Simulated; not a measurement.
## NaF: biaxial strain −3.00 %, plane normal [001], relaxed out of plane

The parent structure is NaF in the rock salt structure (space group Fm-3m, No. 225; a = 4.701 Å). Axes: x, y, z lie along the cube axes.

It is then changed as follows: compressive biaxial strain of 3.00 % in the plane normal to [001], as in epitaxy on a mismatched substrate; the out-of-plane cell vector and the atoms relax.

Computed with PBE (plane waves to 420 eV, PAW, spin-orbit coupling left out). Γ-centred 12×12×12 mesh, Fermi–Dirac width 0.05 eV.

```csv
quantity,base,changed,shift
volume per atom,12.99 Å³,12.41 Å³,-0.574 Å³
shortest interatomic distance,235.1 pm,228.0 pm,-7.1 pm
energy relative to the base (free energy F),0 meV/atom,+8.4 meV/atom,+8.4 meV/atom
"pressure (mean of the normal stresses, compression positive)",0.00 GPa,2.51 GPa,+2.504 GPa
band gap,6.09 eV,6.32 eV,+0.235 eV
gap character,direct at Γ,direct at Γ,–
out-of-plane strain,–,+1.58 %,–
ratio −ε⊥/ε∥,–,0.53,–
mean in-plane stress (compression positive),–,+3.8 GPa,–
```

Cost of the whole job for the changed cell (relaxation, final SCF and bands): around 18 core-seconds (rough).

Stability against distortions was not tested. Labels are those of the standard path for the cell's own space group.

The program is a first-principles code.
